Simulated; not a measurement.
GeSe: element substitutions

Start from GeSe in the GeS type structure (space group Pnma, No. 62; a = 10.5197 Å, b = 3.8237 Å, c = 4.1429 Å).

Each row replaces one element on all its sites; cell and atoms are relaxed.

Calculations: PBEsol-D3(BJ), no spin-orbit coupling.

Candidates:
(a) Ge → Zn
(b) Ge → Ga
(c) Ge → Cd

For the base:

Shortest interatomic distance: 2.559 Å

Order them by shortest interatomic distance, highest first.

(c) Ge → Cd (2.779 Å), (b) Ge → Ga (2.681 Å), (a) Ge → Zn (2.602 Å)

All three substituted cells left the GeS type and relaxed to the rock-salt structure (Fm-3m), with six equal bonds per atom. These aren't the usual phases of ZnSe, CdSe (both tetrahedral) or GaSe (layered), and they weren't tested for stability. No spin polarisation for GaSe (odd electron count).
